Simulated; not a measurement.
## Step by step: energy of one form of GaP over another

Consider the energy of one form of GaP over another. The value is E(A) − E(B), in meV per atom.

A: GaP (rock salt, Fm-3m), 2 atoms in the cell; this is a structure built by hand that this text hasn't matched to a measured one.
```xyz
2
Lattice="0.0000 2.5803 2.5803 2.5803 0.0000 2.5803 2.5803 2.5803 0.0000" Properties=species:S:1:pos:R:3 pbc="T T T"
Ga     0.0000     0.0000     0.0000
P      2.5803     2.5803     2.5803
```

B: GaP (zinc blende, F-43m), 2 atoms in the cell. Conventional cell: a = b = c = 5.505 Å, α = β = γ = 90.00°.

Method: PAW, neutral cells at 0 K with nuclei at rest, on structures from PBE. The program runs with its default PAW set. A dispersion term (D3(BJ), or D4 for r2SCAN) was computed beside these levels and is taken off wherever the name lacks it. No phonons were computed, so the higher form may be unstable once its symmetry is let go.

Total energies of the cells in eV, at zero smearing width. They compare only within one column; the weights balance every element.

```csv
cell,atoms,weight,PBE
A: GaP (rock salt),2,+1,-4538.73772
B: GaP (zinc blende),2,−1,-4539.55941
```

PBE: (-4538.73772) − (-4539.55941) = 0.822 eV; dividing by 2 atoms gives 411 meV/atom.

What follows from the PBE value: Against the thermal energy at 300 K, k_BT = 25.9 meV, the difference of 410.8 meV per atom is 16 k_BT. To turn the order at 1000 K, where k_BT = 86.2 meV, the higher one would need 4.8 k_B per atom more entropy.
